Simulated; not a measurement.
## Worked energetics: Si(100)-2x1:H with two OH

System: Si(100)-2x1:H with two OH, 5 layers in a 7.7 x 15.3 Å surface cell, sampled on 2x1x1. All values below come from PBE-D3(BJ) (plane waves to 420 eV, PAW). The slab states were run without spin polarisation. Saddle heights at 0 K without zero-point terms (NEB or saddle search) between ends relaxed from single starting guesses; cell and mesh not converged. The saddle order is not shown.

The reaction: the surface fragment of TMA exchanges a second ligand with a neighbouring O-H group, starting from the surface left by an earlier step (TMA exchanges a ligand with a surface O-H group and alkane forms), after CH4 has left.

Total energies of the cell in eV (only differences have meaning):

| state | energy (eV) |
|---|---|
| start | -28076.716 |
| top of the barrier | -28076.241 |
| end | -28077.559 |

Work out the barrier, the reaction energy, the back barrier, the rate at 473 K and the temperature at which it reaches one per second, for an assumed prefactor of 1e13 per second.

Barrier = -28076.241 - (-28076.716) = 0.48 eV. Reaction energy = -28077.559 - (-28076.716) = -0.84 eV. Back barrier = -28076.241 - (-28077.559) = 1.32 eV.
With an assumed prefactor of 1e13 per second, the rate at 473 K (kT = 0.0408 eV) is 1e13 x exp(-0.48 / 0.0408) = about 10^7.9 per second, and it reaches one per second at T = 0.48 / (8.617e-5 x ln 1e13) = about 190 K. A hydrogen atom moves in this step, so zero-point energy and tunnelling, left out here, usually make it faster, above all at low temperature.

Here TMA is trimethylaluminium monomer, Al(CH3)3.
